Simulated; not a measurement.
Consider the following.

End structure of a Au slab with (111) faces (6 atoms a cell, 6 planes), at the in-plane lattice given:

```xyz
6
Lattice="2.8840 0.0000 0.0000 -1.4420 2.4976 0.0000 0.0000 0.0000 38.5000" Properties=species:S:1:pos:R:3 pbc="T T T"
Au     0.0000     0.0000     7.8778
Au     0.0000     1.6651    10.3200
Au     1.4420     0.8325    12.6998
Au     0.0000     0.0000    15.0752
Au     0.0000     1.6651    17.4550
Au     1.4420     0.8325    19.8972
```

Model: 6-atom slab, 12x12x1 mesh, Fermi-Dirac 0.1 eV, dipole correction, all atoms relaxed; symmetry of the start imposed; no spin, no spin-orbit, no U.

Q: Predict the work function of the top face from the program with PBE with D3(BJ) dispersion.

A: 5.17 eV
